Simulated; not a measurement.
Results of r²SCAN (plane waves, PAW) for Sc (Fm-3m, No. 225; start mp-36; another form than the element's usual one).

The input as run:

Input:
```yaml
crystal:
  lattice:
    - [0.0, 2.3095775181, 2.3095775181]
    - [2.3095775181, 0.0, 2.3095775181]
    - [2.3095775181, 2.3095775181, 0.0]
  atoms:
    - { symbol: Sc, position: [0.0, 0.0, 0.0] }
basis:
  ecutwfc: 560
  ecutrho_ratio: 4
  xc_grid: 3
kpoints:
  mp_grid: { grid: [20, 20, 20] }
hamiltonian:
  xc: r2scan
  dispersion: none
  pseudopotentials: { paw: { folder: ./paw }, kind: paw }
scf:
  occupations: { method: fermi_dirac, width: 0.05 }
output:
  forces: false
  stress: true
  eigenvalues: true
relax:
  f_tol: 0.004
  escape_saddle: false
  max_steps: 80
```

From the output:

```
WARN output.stress: scf.convergence.dr2_threshold = 1e-7 eV (the SCF's general default) is looser than the 1e-10 eV advised for a printed stress (1e-10 eV for …
Relaxation: its limit of steps is 80 (relax.max_steps)
Crystal: 1 atoms, lattice volume = 24.639 Å³
Basis set: ecut = 560 eV, 725 PW (Γ), exchange–correlation on 81×81×81 points (27 copies of the dense FFT grid, shifted against one another)
Bands: 10, of which v1, the nominal top of the filled ones, is band 6 counted from 1 (5 counted from 0)
Symmetry: 48 space group operations
Space group: Fm-3m (ITA 225), of the structure as read, at distance tolerance 2.9e-5 Å
k-points: 256 of 8000
Initial density: superposition of atomic densities (chi_scale 0.1, normalization cell)
Functional: x = r2scan, c = r2scan; τ floored in thin density (d = 2e-4 eV/Å³)
SCF iter   1: F=—  HF=-2140.544489 eV  |F-HF|=—  |Δ(HF+E_count)|=         —  Δρ=2.96e-2  dr2=2.85e-1  dr2_τ=2.32e-3
SCF iter   2: F=—  HF=-2140.527240 eV  |F-HF|=—  |Δ(HF+E_count)|=   1.72e-2  Δρ=1.49e-2  dr2=8.14e-2  dr2_τ=6.71e-4
  ...
SCF 1 converged in 6 iterations: F = -2140.509992 eV  dr2 = 5.93e-9
relax step   1: F+E_penalty+E_count = -2140.50999200 eV  Δ(F+E_penalty+E_count) = +0.000e0 eV  max|allowed force component| = 0.000e0 eV/Å  Δτ_max = 0.0000 Å  (6 SCF iters, accepted)
Crystal: 1 atoms, lattice volume = 24.639 Å³
Initial density: handed on by an earlier stage of this run
SCF iter   1: F=—  HF=-2140.509992 eV  |F-HF|=—  |Δ(HF+E_count)|=         —  Δρ=4.71e-6  dr2=5.93e-9  dr2_τ=2.60e-10
SCF iter   2: F=-2140.509992 eV  HF=-2140.509992 eV  |F-HF|=4.27e-11  |Δ(HF+E_count)|=   1.14e-9  Δρ=4.72e-7  dr2=2.70e-11  dr2_τ=5.82e-11
SCF 2 converged in 2 iterations: F = -2140.509992 eV  dr2 = 2.70e-11
SCF converged after 2 iterations
Free energy (F): -2140.509992 eV
Internal energy: -2140.494072 eV  (E = F + TS)
E sigma→0 (E₀):  -2140.502032 eV
Fermi energy:    9.217052 eV
--- Forces (eV/Å), atoms counted from 1 ---
  atom   1  Sc     0.00000000    -0.00000000    -0.00000000
--- Stress (GPa, compression-positive) ---
        1.094731      -0.000000       0.000000
       -0.000000       1.094731      -0.000000
        0.000000       0.000000       1.094731
  P = ⅓ Tr σ = 1.0947 GPa (10.947 kbar)
```

The cell is one volume of an energy–volume scan, off the minimum.

The PAW data were made under PBE.

Note: the relaxation could not lower the start's symmetry, so the cell can be a saddle point above a distorted one.

The result took roughly 14 core-seconds.

A start named mp-… is a Materials Project structure, which can be a computed phase never made.
